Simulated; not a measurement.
Take KNbO₃ in the cubic perovskite structure (space group Pm-3m, No. 221; a = 3.986 Å) as the base.

Computed with PBEsol (plane waves to 420 eV, PAW, without spin-orbit coupling).

For the base:

The gap between the host's bands is 1.53 eV.

It is then changed as follows: electron doping at 5.0×10^21 cm⁻³ (0.317 per cell), with a uniform compensating background at fixed cell and a 300 K Fermi–Dirac width.

### Question
How does this affect the gap between the host's bands?

### Answer
The gap between the host's bands rises by 0.27 eV (1.53 eV → 1.80 eV).

### Question
Predict the new Fermi level from band edge.

### Answer
The Fermi level relative to the doped band's edge (positive inside the band; to 0.05 eV) comes out as +0.50 eV.

Carriers are added with a uniform compensating background; total energy and stress of such cells depend on the potential's zero and are not compared; many-body gap narrowing is missing at this level. No phonon test of stability was made. Many cubic perovskites are stable only at high temperature; tilts and polar distortions were not tested. This is not the structure that KNbO3 has at room temperature and ambient pressure.

The program is an electronic-structure code.
